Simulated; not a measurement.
Starting structure for a constructed model of the (110) surface of bcc Mo, a layer of Au in place of the third plane (bottom of the slab: a bare face, its two planes held).

```
CELL_PARAMETERS angstrom
      2.73735     0.00000     0.00000
     -0.91245     2.58080     0.00000
      0.00000     0.00000    27.00000
ATOMIC_POSITIONS crystal
  Mo 0.50000 0.50000 0.29705
  Mo 0.00000 0.00000 0.37983
  Mo 0.50000 0.50000 0.46261
  Au 0.00000 0.00000 0.54139
  Mo 0.50000 0.50000 0.62017
  Mo 0.00000 0.00000 0.70295
```

Calculation: PBE (plane waves to 420 eV, PAW).

Set-up: 6 atoms, 11.0 Å thick at the start with caps and adatoms (thin: gaps and levels are the slab's own); mesh 14x14x1; 0.1 eV smearing; dipole correction on; 2 atoms held, the rest relaxed; start symmetry kept, larger cells not searched; no spin, no spin-orbit, no U. Held atoms (counted from 1): 1, 2.

Q: Which atoms move most when this structure relaxes, how far, and what energy is gained?

A: the energy falls by 0.62 eV. Moves over a fifth of the largest (Å, atoms counted from 1):

| atom | Δx | Δy | Δz |
|---|---|---|---|
| Mo5 | 0.00 | 0.00 | 0.51 |
| Mo6 | 0.00 | 0.00 | 0.34 |
| Au4 | 0.00 | 0.00 | 0.22 |

Path of the relaxation:

| step | E − E_final (eV) | largest force component (eV/Å) |
|---|---|---|
| 1 | 0.617 | 3.025 |
| 2 | 0.133 | 0.540 |
| 3 | 0.030 | 0.196 |
| 4 | 0.000 | 0.016 |
| 5 | 0.000 | 0.016 |
